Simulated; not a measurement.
Take ZnS in the wurtzite structure (space group P6_3mc, No. 186; a = 3.782 Å, c = 6.208 Å) as the base.

Now apply this change: every Zn is replaced by Cd, then cell and atoms are relaxed.

Levels (PAW): PBEsol (420 eV, no spin-orbit coupling); r2SCAN (500 eV, scalar-relativistic without spin-orbit coupling).

The geometry is relaxed with PBEsol.

- PBEsol lowest conduction level above the VBM at special points: Γ 1.09 eV; A 2.76 eV; L 3.36 eV; M 3.63 eV
- PBEsol electron mass: 0.11 mₑ along c, 0.12 mₑ across (at Γ)
- PBEsol gap character: direct at Γ

How does going to r2SCAN change the lowest conduction level above the VBM at special points, electron mass and gap character?

The lowest conduction level above the VBM at special points goes from Γ 1.09 eV; A 2.76 eV; L 3.36 eV; M 3.63 eV to Γ 1.70 eV; A 3.34 eV; L 3.89 eV; M 4.21 eV; the electron mass becomes 0.15 mₑ along c, 0.16 mₑ across (at Γ) (PBEsol: 0.11 mₑ along c, 0.12 mₑ across (at Γ)); the gap character stays direct at Γ.

Single points use the geometry relaxed with PBEsol. Effective masses come from finite differences of ±0.01 Å⁻¹. No phonon test of stability was made.
